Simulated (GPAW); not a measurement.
**Several settings converged on InAs (R3m, 2 atoms in the cell)**

```yaml
crystal:
  lattice:
    - [0.00000, 3.02091, 3.02091]
    - [3.02091, 0.00000, 3.02091]
    - [3.02091, 3.02091, 0.00000]
  atoms:
    - { symbol: In, position: [0.00478, 0.00478, 0.00478] }
    - { symbol: As, position: [0.25000, 0.25000, 0.25000] }
```

Base method: LDA (Perdew-Wang 92), GPAW PAW datasets LDA (gpaw-data 1.0.1) (plane waves; GPAW).

Base settings: mode = pw; ecut = 550 eV; xc = LDA; kpts = 4 4 4; mesh shift (steps) = 0 0 0; occupations.name = fermi-dirac; occupations.width = 0.05 eV; nbands = -8; convergence.density = 1e-05 e/electron; convergence.energy = 1e-05 eV/electron.

The count of work is k-points × plane waves × bands × iterations; it is no time. Core times come from one kind of shared machine, to one figure; runs under 30 s give none.

**The k-point mesh**

Moved along: nbands, convergence.bands.

The second cell is the first with its lattice scaled by 0.98.

Only quantities that move along the ladder and can be compared are tabulated.

| kpts | free energy less the last step's (meV/atom) | energy of the compressed cell less the first (meV/atom) | pressure (GPa) | largest difference of a force vector from the last step's (eV/Å) | count of work / last | core time / last (rough) |
|---|---|---|---|---|---|---|
| 2 2 2 | 989.70 | 93.59 | 6.73 | 0.196 | 0.020 | – |
| 4 4 4 | 71.28 | 19.29 | -0.19 | 0.023 | 0.062 | – |
| 5 5 5 | 25.14 | 15.35 | -0.56 | 0.012 | 0.083 | – |
| 7 7 7 | 4.22 | 13.63 | -0.71 | 0.004 | 0.25 | 0.3 |
| 10 10 10 | 0.36 | 13.27 | -0.74 | 0.001 | 0.48 | 0.6 |
| 12 12 12 | 0.00 | 13.21 | -0.74 | 0.000 | 1.0 | 1 |

Coarsest kpts that holds the pressure within 0.1 GPa of the last step, with all finer ones: 7 7 7, at 0.25 of the last step's count of work and about 0.3 of the last step's time; the step before is off by 0.19 GPa.

Coarsest kpts that holds the free energy within 1 meV/atom of the last step, with all finer ones: 10 10 10; the step before is off by 4.2 meV/atom.

Coarsest kpts that holds the energy of the compressed cell less the first within 1 meV/atom of the last step, with all finer ones: 7 7 7, at 0.25 of the last step's count of work and about 0.3 of the last step's time; the step before is off by 2.1 meV/atom.

The energy difference between the two cells stays within 1 meV/atom of the last step's from 7 7 7 on, the total only from 10 10 10 on: much of the error is common to both cells and cancels.

**The width of Fermi-Dirac smearing**

In this ladder: kpts = 7 7 7; nbands = -10; convergence.bands = default.

Narrow widths need finer meshes than wide ones, so the last steps can hold mesh noise.

Only quantities that move along the ladder and can be compared are tabulated; pressure and forces are left out, as mesh noise rules them at narrow widths.

| occupations.width | free energy less the last step's (meV/atom) | energy extrapolated to zero width less the last step's (meV/atom) |
|---|---|---|
| 1 eV | -465.82 | 178.08 |
| 0.5 eV | -55.44 | 36.92 |
| 0.3 eV | -9.46 | 6.69 |
| 0.1 eV | 0.00 | 0.00 |

Widest occupations.width that holds the energy extrapolated to zero width within 2 meV/atom: not settled: the last two steps still differ by 6.7 meV/atom, over half the tolerance, so the ladder does not show it.

Widest occupations.width that holds the free energy within 5 meV/atom: not settled: the last two steps still differ by 9.5 meV/atom, over half the tolerance, so the ladder does not show it.

**The setting conv density**

Moved along: convergence.energy, convergence.eigenstates, nbands, convergence.bands.

The mesh stays at the base's, so the ladder's end is converged at best in this setting alone.

Only quantities that move along the ladder and can be compared are tabulated.

```tsv
convergence.density	pressure (GPa)	largest difference of a force vector from the last step's (eV/Å)
0.01 e/electron	-0.32	0.025
0.001 e/electron	-0.46	0.005
0.0001 e/electron	-0.18	0.002
1e-05 e/electron	-0.19	0.000
1e-06 e/electron	-0.19	0.000
1e-07 e/electron	-0.19	0.000
```

Coarsest convergence.density that holds the pressure within 0.05 GPa of the last step, with all finer ones: 0.0001 e/electron; the step before is off by 0.27 GPa.

Coarsest convergence.density that holds the forces within 0.02 eV/Å of the last step, with all finer ones: 0.001 e/electron; the step before is off by 0.025 eV/Å.

On the base run: the starting cell has typed, rounded lattice constants, without a prior relaxation at this level. Its lattice was rescaled by up to half a per cent. One atom was moved a little off its site on purpose. The run gives no clean gap (levels at the Fermi energy touch, overlap or are partly filled at this smearing), which alone does not show that the compound is a metal. Without a gap this mesh is coarse (it stands for a supercell whose shortest vector is 17 Å).

Left out of this page: 2 runs of the series outside the window shown, repeating another row's setting, or not comparable.
